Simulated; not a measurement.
A junction of ZnS and CdS (wurtzite type) with the (10-10) plane, the lattice of CdS, plain interfaces has a valence offset of -0.12 eV and a conduction offset of -0.26 eV (CdS less ZnS; cell of 4/4 layers).

Plane-wave PAW runs of the program at 420 eV without spin–orbit coupling: superlattices relaxed at PBE give the line-up of the potential, and HSE06 the edges of the strained bulks, on coarser meshes and at the points of PBE's edges. Conduction edges are the lowest valleys, and lattices are PBE's, which mostly lie over measured ones. Materials are held in the type named, stable or not, and perovskites are cubic and untilted by symmetry.

The pair is picked from cases where an offset moves by 0.05 eV or more; larger jumps than 0.2 eV per 1 % of strain, or 0.6 eV, are left out as doubtful line-ups.

Question: How do they change on going to the (11-20) plane (cell of 7/7 layers)?

Answer: The valence offset moves by -0.11 eV to -0.23 eV, and the conduction offset moves by +0.06 eV to -0.20 eV.
